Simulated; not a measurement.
A structure of monoclinic HfO2 with Y and F, 48 sites off equilibrium:

```xyz
48
Lattice="10.3230 0.0000 0.0000 0.0000 10.4240 0.0000 -0.8983 0.0000 5.2765" Properties=species:S:1:pos:R:3 pbc="T T T"
Y      0.8307     2.4839     3.7187
Hf     0.7786     7.5989     3.7354
Hf     5.9545     2.4023     3.7220
Hf     5.9256     7.5728     3.7176
Hf     3.4981     2.8363     1.5497
Hf     3.4881     8.0362     1.5554
Hf     8.6474     2.8289     1.5349
Hf     8.6525     8.0348     1.5510
Hf     3.0454     5.0139     4.1972
Hf     3.0360    10.2091     4.1951
Hf     8.1762     5.0056     4.1921
Hf     8.0662    10.1282     4.1766
Hf     1.2862     0.1737     1.1670
Hf     1.2605     5.4518     1.0882
Hf     6.3794     0.2349     1.0899
Hf     6.4102     5.4208     1.1014
F     -0.4782     0.8065     4.4519
O     -0.4091     6.1163     4.4764
O      4.7530     0.8958     4.4830
O      4.7588     6.1100     4.4812
O      4.7241     4.3023     0.7960
O      4.6775     9.5209     0.8061
O      9.8612     4.3157     0.8005
O      9.8334     9.5114     0.7575
O      4.2183     3.4839     3.4527
O      4.2223     8.7168     3.4390
O      9.2618     3.5202     3.4018
O      9.3821     8.7459     3.4281
O      0.0157     1.6533     1.7259
O      0.0360     6.9332     1.8473
O      5.2265     1.7222     1.8363
O      5.1960     6.9098     1.8428
O      1.5190     3.9760     5.2272
O      1.4293     9.1036     5.1495
O      6.6260     3.8747     5.1463
O      6.5717     9.0689     5.1453
O      2.7758     1.2931     0.1595
O      2.8248     6.5927     0.1339
O      7.9662     1.3178     0.1198
O      7.9727     6.5614     0.1443
O      2.4529     1.1952     2.7277
O      2.3669     6.5199     2.7842
O      7.5412     1.2455     2.7854
O      7.5281     6.4844     2.7787
O      1.9765     4.0245     2.4957
O      1.8835     9.1358     2.5245
O      7.0013     3.9402     2.4863
O      7.0430     9.1463     2.5102
```

These are PBE (plane waves to 420 eV, PAW) values and carry that method's errors. Spin–orbit coupling is left out. Its k-point mesh 2×2×4, Fermi–Dirac width 0.01 eV.

### Question
What forces act on the atoms (eV/Å, in the order given), and what is the pressure?

### Answer
```tsv
atom	Fx	Fy	Fz
Y1	0.076	0.070	-0.088
Hf2	0.066	0.123	0.238
Hf3	0.207	-0.083	0.254
Hf4	0.140	0.096	0.274
Hf5	-0.195	-0.089	-0.246
Hf6	-0.158	0.027	-0.185
Hf7	-0.006	-0.149	-0.145
Hf8	-0.025	0.104	-0.184
Hf9	-0.038	0.023	-0.166
Hf10	-0.186	0.065	-0.124
Hf11	0.007	-0.001	-0.166
Hf12	-0.178	0.046	-0.158
Hf13	-0.029	0.035	0.127
Hf14	-0.003	0.016	0.204
Hf15	0.222	-0.044	0.254
Hf16	0.108	0.033	0.152
F17	0.113	0.127	-0.134
O18	-0.104	-0.070	0.002
O19	-0.131	-0.003	-0.056
O20	-0.117	-0.099	0.000
O21	0.126	0.041	0.003
O22	0.120	0.072	0.036
O23	0.124	0.052	-0.005
O24	0.054	-0.054	0.041
O25	0.110	-0.021	0.031
O26	0.160	-0.094	0.024
O27	0.392	-0.230	0.080
O28	0.106	-0.049	-0.001
O29	-0.034	0.142	0.113
O30	-0.095	0.000	-0.005
O31	-0.208	0.078	-0.029
O32	-0.157	0.042	-0.034
O33	-0.149	-0.212	-0.116
O34	-0.104	-0.062	0.059
O35	-0.142	-0.052	0.049
O36	-0.119	-0.096	0.005
O37	0.154	0.223	-0.075
O38	0.107	-0.005	-0.077
O39	0.103	0.071	-0.057
O40	0.113	0.018	-0.084
O41	-0.058	0.171	0.024
O42	0.130	-0.116	-0.040
O43	0.000	-0.046	-0.132
O44	0.067	-0.084	-0.050
O45	-0.162	-0.125	0.165
O46	-0.099	0.060	0.081
O47	-0.147	0.050	0.103
O48	-0.161	-0.001	0.037
```

Pressure: 2.88 GPa.
